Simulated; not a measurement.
Ru (hcp), prismatic {10-10} plane, cut in the gap of 0.79 Å, slip along 1/3<11-20>. One fault in a tilted periodic cell of 12 layers (14.143 Å high, held); atoms relax along the normal alone, which with the held height raises the peaks somewhat. Slip vector 2.722 Å long. k-points: Γ-centred 15×9×3 mesh; occupations: Fermi-Dirac, 0.10 eV; spin polarisation not allowed. No spin-orbit coupling.

**Question.** Give the shape of the fault-energy line (peak, inner minima, steepest slope) at the level PBE run with an electronic-structure code.

**Answer.** 
- highest fault energy on the line: 3060 mJ/m² at 0.50 of the slip
- inner minima (faults that can rest on this line): none on the points computed
- steepest rise (ideal shear stress of rigid slip, from neighbouring points): 37 GPa
- pressure of the held cell at the peak: 7.75 GPa
(fraction of slip, γ (mJ/m²)): (0.000, 0); (0.083, 320); (0.167, 1098); (0.250, 1935); (0.333, 2524); (0.417, 2909); (0.500, 3056); (0.583, 2909); (0.667, 2523); (0.750, 1934); (0.833, 1097); (0.917, 322)
